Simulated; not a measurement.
Step 1 of the relaxation of Hf on the Ta site in rock-salt TaN, charge 0: positions (Å) and forces (eV/Å). Method: PBE, PAW (plane waves to 420 eV). 4×4×4 shifted k-points, no spin polarisation. The relaxation began from host sites. No random moves were made, so the site's symmetry is held.

```
64
Lattice="8.8344 0.0000 0.0000 0.0000 8.8344 0.0000 0.0000 0.0000 8.8344" Properties=species:S:1:pos:R:3:forces:R:3 pbc="T T T"
Hf     0.0000     0.0000     0.0000    0.0000    0.0000    0.0000
Ta     0.0000     2.2086     2.2086    0.0000    0.1098    0.1098
Ta     2.2086     0.0000     2.2086    0.1098    0.0000    0.1098
Ta     2.2086     2.2086     0.0000    0.1098    0.1098    0.0000
N      0.0000     0.0000     2.2086    0.0000    0.0000    0.2133
N      0.0000     2.2086     0.0000    0.0000    0.2133    0.0000
N      2.2086     0.0000     0.0000    0.2133    0.0000    0.0000
N      2.2086     2.2086     2.2086    0.0063    0.0063    0.0063
Ta     0.0000     0.0000     4.4172    0.0000    0.0000    0.0000
Ta     0.0000     2.2086     6.6258    0.0000    0.1098   -0.1098
Ta     2.2086     0.0000     6.6258    0.1098    0.0000   -0.1098
Ta     2.2086     2.2086     4.4172   -0.0038   -0.0038    0.0000
N      0.0000     0.0000     6.6258    0.0000    0.0000   -0.2133
N      0.0000     2.2086     4.4172    0.0000    0.0206    0.0000
N      2.2086     0.0000     4.4172    0.0206    0.0000    0.0000
N      2.2086     2.2086     6.6258    0.0063    0.0063   -0.0063
Ta     0.0000     4.4172     0.0000    0.0000    0.0000    0.0000
Ta     0.0000     6.6258     2.2086    0.0000   -0.1098    0.1098
Ta     2.2086     4.4172     2.2086   -0.0038    0.0000   -0.0038
Ta     2.2086     6.6258     0.0000    0.1098   -0.1098    0.0000
N      0.0000     4.4172     2.2086    0.0000    0.0000    0.0206
N      0.0000     6.6258     0.0000    0.0000   -0.2133    0.0000
N      2.2086     4.4172     0.0000    0.0206    0.0000    0.0000
N      2.2086     6.6258     2.2086    0.0063   -0.0063    0.0063
Ta     0.0000     4.4172     4.4172    0.0000    0.0000    0.0000
Ta     0.0000     6.6258     6.6258    0.0000   -0.1098   -0.1098
Ta     2.2086     4.4172     6.6258   -0.0038    0.0000    0.0038
Ta     2.2086     6.6258     4.4172   -0.0038    0.0038    0.0000
N      0.0000     4.4172     6.6258    0.0000    0.0000   -0.0206
N      0.0000     6.6258     4.4172    0.0000   -0.0206    0.0000
N      2.2086     4.4172     4.4172    0.0001    0.0000    0.0000
N      2.2086     6.6258     6.6258    0.0063   -0.0063   -0.0063
Ta     4.4172     0.0000     0.0000    0.0000    0.0000    0.0000
Ta     4.4172     2.2086     2.2086    0.0000   -0.0038   -0.0038
Ta     6.6258     0.0000     2.2086   -0.1098    0.0000    0.1098
Ta     6.6258     2.2086     0.0000   -0.1098    0.1098    0.0000
N      4.4172     0.0000     2.2086    0.0000    0.0000    0.0206
N      4.4172     2.2086     0.0000    0.0000    0.0206    0.0000
N      6.6258     0.0000     0.0000   -0.2133    0.0000    0.0000
N      6.6258     2.2086     2.2086   -0.0063    0.0063    0.0063
Ta     4.4172     0.0000     4.4172    0.0000    0.0000    0.0000
Ta     4.4172     2.2086     6.6258    0.0000   -0.0038    0.0038
Ta     6.6258     0.0000     6.6258   -0.1098    0.0000   -0.1098
Ta     6.6258     2.2086     4.4172    0.0038   -0.0038    0.0000
N      4.4172     0.0000     6.6258    0.0000    0.0000   -0.0206
N      4.4172     2.2086     4.4172    0.0000    0.0001    0.0000
N      6.6258     0.0000     4.4172   -0.0206    0.0000    0.0000
N      6.6258     2.2086     6.6258   -0.0063    0.0063   -0.0063
Ta     4.4172     4.4172     0.0000    0.0000    0.0000    0.0000
Ta     4.4172     6.6258     2.2086    0.0000    0.0038   -0.0038
Ta     6.6258     4.4172     2.2086    0.0038    0.0000   -0.0038
Ta     6.6258     6.6258     0.0000   -0.1098   -0.1098    0.0000
N      4.4172     4.4172     2.2086    0.0000    0.0000    0.0001
N      4.4172     6.6258     0.0000    0.0000   -0.0206    0.0000
N      6.6258     4.4172     0.0000   -0.0206    0.0000    0.0000
N      6.6258     6.6258     2.2086   -0.0063   -0.0063    0.0063
Ta     4.4172     4.4172     4.4172    0.0000    0.0000    0.0000
Ta     4.4172     6.6258     6.6258    0.0000    0.0038    0.0038
Ta     6.6258     4.4172     6.6258    0.0038    0.0000    0.0038
Ta     6.6258     6.6258     4.4172    0.0038    0.0038    0.0000
N      4.4172     4.4172     6.6258    0.0000    0.0000   -0.0001
N      4.4172     6.6258     4.4172    0.0000   -0.0001    0.0000
N      6.6258     4.4172     4.4172   -0.0001    0.0000    0.0000
N      6.6258     6.6258     6.6258   -0.0063   -0.0063   -0.0063
```

The cell's energy here lies 0.020 eV above the relaxed end, reached after 3 steps.
